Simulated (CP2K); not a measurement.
Parameter sweep on Cs2TlHgBr6 (Fm-3m, 10 atoms in the cell)

```
CELL_PARAMETERS angstrom
      8.07817     0.00000     0.00000
      4.03909     6.99590     0.00000
      4.03909     2.33197     6.59580
ATOMIC_POSITIONS crystal
  Cs 0.75000 0.75000 0.75000
  Cs 0.25000 0.25000 0.25000
  Tl 0.00000 0.00000 0.00000
  Hg 0.50000 0.50000 0.50000
  Br 0.74570 0.25430 0.25430
  Br 0.25430 0.74570 0.74570
  Br 0.25430 0.74570 0.25430
  Br 0.74570 0.25430 0.74570
  Br 0.25430 0.25430 0.74570
  Br 0.74570 0.74570 0.25430
```

Base run A: LDA (Pade form), GPW, DZVP-MOLOPT-SR-GTH basis, GTH-PADE potentials (GTH_POTENTIALS) run with CP2K 2026.2, self-consistent single point.

Its settings: CUTOFF = 500 Ry; REL_CUTOFF = 50 Ry; SMEAR/METHOD = MARZARI_VANDERBILT; SIGMA = 0.1 eV; KPOINTS/SCHEME = MACDONALD 3 3 3 0.1666666667 0.1666666667 0.1666666667; XC_FUNCTIONAL = PADE; Cs/BASIS_SET = DZVP-MOLOPT-SR-GTH-q9; Cs/POTENTIAL = GTH-PADE-q9; Tl/BASIS_SET = DZVP-MOLOPT-SR-GTH-q13; Tl/POTENTIAL = GTH-PADE-q13; Hg/BASIS_SET = DZVP-MOLOPT-SR-GTH-q12; Hg/POTENTIAL = GTH-PADE-q12; Br/BASIS_SET = DZVP-MOLOPT-SR-GTH-q7; Br/POTENTIAL = GTH-PADE-q7; METHOD = GPW; EPS_DEFAULT = 1e-10; NGRIDS = 5; SCF_GUESS = ATOMIC; EPS_SCF = 1e-06; MAX_SCF = 100.

The starting cell comes from a database of computed structures (which also holds hypothetical and non-ambient phases and stackings), without a prior relaxation at this level. Its lattice was rescaled by a random factor within 2.5 % of one. Values carry the incompleteness of an atom-centred basis. The cell has an odd number of valence electrons (85), and all runs are without spin polarisation, so a magnetic state was not tried.

Run A gave: pressure (GPa) -2.09; largest force (eV/Å) 0.095.

Runs:
- B: XC_FUNCTIONAL: PADE → PBE:PBESOL; Cs/POTENTIAL: GTH-PADE-q9 → GTH-PBE-q9; Tl/POTENTIAL: GTH-PADE-q13 → GTH-PBE-q13; Hg/POTENTIAL: GTH-PADE-q12 → GTH-PBE-q12; Br/POTENTIAL: GTH-PADE-q7 → GTH-PBE-q7 [PBEsol]
- C: XC_FUNCTIONAL: PADE → GGA_X_WC + GGA_C_PBE; Cs/POTENTIAL: GTH-PADE-q9 → GTH-PBE-q9; Tl/POTENTIAL: GTH-PADE-q13 → GTH-PBE-q13; Hg/POTENTIAL: GTH-PADE-q12 → GTH-PBE-q12; Br/POTENTIAL: GTH-PADE-q7 → GTH-PBE-q7 [Wu-Cohen GGA]
- D: XC_FUNCTIONAL: PADE → GGA_X_RPW86 + PW92; Cs/POTENTIAL: GTH-PADE-q9 → GTH-PBE-q9; Tl/POTENTIAL: GTH-PADE-q13 → GTH-PBE-q13; Hg/POTENTIAL: GTH-PADE-q12 → GTH-PBE-q12; Br/POTENTIAL: GTH-PADE-q7 → GTH-PBE-q7; NON_LOCAL/TYPE: default → LMKLL; and 1 further keys [vdW-DF2]
- E: XC_FUNCTIONAL: PADE → GGA_X_LV_RPW86 + PW92; Cs/POTENTIAL: GTH-PADE-q9 → GTH-PBE-q9; Tl/POTENTIAL: GTH-PADE-q13 → GTH-PBE-q13; Hg/POTENTIAL: GTH-PADE-q12 → GTH-PBE-q12; Br/POTENTIAL: GTH-PADE-q7 → GTH-PBE-q7; NON_LOCAL/TYPE: default → DRSLL; and 1 further keys [vdW-DF-cx]

### Question
What does run B change against A?

### Answer
The pressure goes from -2.09 to -0.62 GPa and the largest force goes from 0.095 to 0.085 eV/Å.

### Question
What does run C change against A?

### Answer
The pressure goes from -2.09 to -0.52 GPa and the largest force goes from 0.095 to 0.077 eV/Å.

| run | pressure (GPa) | largest force (eV/Å) |
|---|---|---|
| A | -2.09 | 0.095 |
| B | -0.62 | 0.085 |
| C | -0.52 | 0.077 |
| D | 2.32 | 0.019 |
| E | -0.28 | 0.074 |

Left out of this page: 3 runs of the series held back from this collection.
